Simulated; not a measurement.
Starting structure for a constructed model of the (110) surface of bcc Nb, a pseudomorphic layer of Ag in the host's stacking (bottom of the slab: a bare face, its two planes held).

```xyz
7
Lattice="2.8673 0.0000 0.0000 -0.9558 2.7033 0.0000 0.0000 0.0000 30.5000" Properties=species:S:1:pos:R:3 pbc="T T T"
Nb     0.9558     1.3517     8.0220
Nb     0.0000     0.0000    10.3632
Nb     0.9558     1.3517    12.7043
Nb     0.0000     0.0000    15.0455
Nb     0.9558     1.3517    17.3866
Nb     0.0000     0.0000    19.7278
Ag     0.9558     1.3517    22.4780
```

Calculation: PBE (plane waves to 420 eV, PAW).

Model: 7-atom slab, 14.5 Å thick at the start, 14x14x1 mesh, Fermi-Dirac 0.1 eV, dipole correction, 2 atoms held, the rest relaxed; held to the start's symmetry, so lower structures may exist; no spin, no spin-orbit, no U. Held atoms (counted from 1): 1, 2.

Q: Which atoms move most when this structure relaxes, how far, and what energy is gained?

A: the energy falls by 0.18 eV. It is one candidate, not shown to be the stable structure of the face. Moves over a fifth of the largest (Å, atoms counted from 1):

```tsv
atom	Δx	Δy	Δz
Ag7	0.00	0.00	-0.43
```

Path of the relaxation:

```csv
step,E − E_final (eV),largest force component (eV/Å)
1,0.180,0.725
2,0.031,0.315
3,0.002,0.091
4,0.000,0.067
5,0.000,0.007
```
